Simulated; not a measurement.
## (ZnO)15/(CdO)3 (0001) superlattice on CdO, relaxed from wurtzite to flat BN-like layers

A (0001) superlattice of 15 layers of ZnO and 3 of CdO (both started in the wurtzite type), in-plane lattice that of wurtzite-type CdO; the cell holds Zn15O18Cd3. On relaxing, the buckled wurtzite layers went flat: metal and oxygen now lie nearly in one plane, as in hexagonal BN, so the gaps below are not those of wurtzite layers. Neither this form nor wurtzite-type CdO need be the stable one.

Methods: PBE (plane waves to 420 eV, PAW); HSE06 (plane waves to 420 eV, PAW). Geometries and values that name no level are of the first. Spin–orbit coupling is left out; PBE gaps are too small against experiment. Its k-point mesh 12×12×1, Fermi–Dirac width 0.01 eV. HSE06 ran on meshes of its own (6×6×1); its edges and gaps are taken over the mesh and over extra points off it, mostly where PBE has its edges.

The period is 39.60 Å and the in-plane lattice vector is 3.670 Å. The strain of bulk ZnO held on this lattice, in plane and along the normal comes out as +11.91 %, then -20.01 % (the latter large because the wurtzite layers flatten), the PBE gap of the superlattice over the mesh and listed points off it is closed, bands overlapping by 0.1 eV, a closing that PBE's small gaps can cause and the HSE06 gap of the superlattice over the mesh and listed points off it is 1.01 eV.

```
CELL_PARAMETERS angstrom
      3.66995     0.00000     0.00000
     -1.83498     3.17827     0.00000
      0.00000     0.00000    39.60471
ATOMIC_POSITIONS crystal
  Zn 0.33333 0.66667 0.99477
  O  0.33333 0.66667 0.04849
  Zn 0.66667 0.33333 0.04848
  O  0.66667 0.33333 0.10199
  Zn 0.33333 0.66667 0.10187
  O  0.33333 0.66667 0.15543
  Zn 0.66667 0.33333 0.15535
  O  0.66667 0.33333 0.20888
  Zn 0.33333 0.66667 0.20880
  O  0.33333 0.66667 0.26231
  Zn 0.66667 0.33333 0.26226
  O  0.66667 0.33333 0.31575
  Zn 0.33333 0.66667 0.31572
  O  0.33333 0.66667 0.36918
  Zn 0.66667 0.33333 0.36917
  O  0.66667 0.33333 0.42262
  Zn 0.33333 0.66667 0.42263
  O  0.33333 0.66667 0.47605
  Zn 0.66667 0.33333 0.47608
  O  0.66667 0.33333 0.52949
  Zn 0.33333 0.66667 0.52954
  O  0.33333 0.66667 0.58293
  Zn 0.66667 0.33333 0.58299
  O  0.66667 0.33333 0.63636
  Zn 0.33333 0.66667 0.63647
  O  0.33333 0.66667 0.68986
  Zn 0.66667 0.33333 0.68985
  O  0.66667 0.33333 0.74294
  Zn 0.33333 0.66667 0.74356
  O  0.33333 0.66667 0.80121
  Cd 0.66667 0.33333 0.80373
  O  0.66667 0.33333 0.86920
  Cd 0.33333 0.66667 0.86917
  O  0.33333 0.66667 0.93719
  Cd 0.66667 0.33333 0.93458
  O  0.66667 0.33333 0.99540
```
